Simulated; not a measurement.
For CsCl-type TlI (high-temperature phase), LDA (PAW) gives:

* **lattice parameter a**: 4.063 Å
* **bulk modulus**: 28.2 GPa
* **cohesive energy**: 2.88 eV/atom
* **band gap at the measured cell**: 1.48 eV
* **formation enthalpy**: -0.533 eV/atom

What does r²SCAN (plane waves, PAW) give for the same quantities?


- lattice constant a: 4.245 Å (grows by 4.5 %)
- bulk modulus: 20.0 GPa (drops by 29 %)
- cohesive energy: 2.41 eV/atom (drops by 0.47 eV/atom)
- band gap at the measured cell: 1.98 eV (rises by 0.50 eV)
- formation enthalpy: -0.735 eV/atom (moves by -0.202 eV/atom)

Changes are worked out from the printed values.

Unless a cell is named, each level is at its own relaxed cell (LDA 33.54, r²SCAN 38.24 Å³/atom).

Levels without +SOC leave out spin–orbit coupling, which shifts energies and cells of such heavy elements.

Spin–orbit coupling is included only where a level's name says +SOC; with heavier elements it mostly lowers gaps and can invert bands. Density-functional gaps are differences of (generalised) Kohn–Sham levels.

The program's density-functional and Hartree–Fock values are scalar-relativistic unless marked +SOC, with PAW data made under PBE.
